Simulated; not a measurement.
# Si on the 1x1 (111) surface of fcc Ni, ferromagnetic, one in a 1x1 cell, started at the site 'hollow Ni-Ni-Ni over Ni at depth 4.0 Å'

The numbers are results of PBE (plane waves to 420 eV, PAW), not measurements.

Model: 5-atom slab, 6.0 Å thick at the start under the adsorbate (thin: gaps and levels are the slab's own), 14x14x1 mesh, Fermi-Dirac 0.1 eV, dipole correction, 2 atoms held, the rest relaxed; symmetry of the start imposed; spin-polarised, no spin-orbit, no U, no dispersion correction. At the end it is bonded to 3 Ni. In PBE it is, or lies within 0.03 eV of, the lowest of the starts that converged.

The adsorption energy against an atom in bulk silicon is -0.40 eV, the work function of the top face is 4.41 eV and the change of the work function is -0.67 eV. The change of the step from the bottom to the top vacuum level, against the clean slab is -0.66 eV and the energy released by relaxation comes out as 0.013 eV. The height of the binding atom over the mean of the host atoms within 0.3 Å of the top one is 1.936 Å and the magnetic moment of the cell is 2.00 μB. The nearest host atoms of the binding atom are Ni at 2.41 Å and the largest move of a host atom is 0.07 Å. The cost comes out as very roughly 2.3 core-minutes.

A negative adsorption energy means that the adsorbate is more stable on the surface than in its reference.
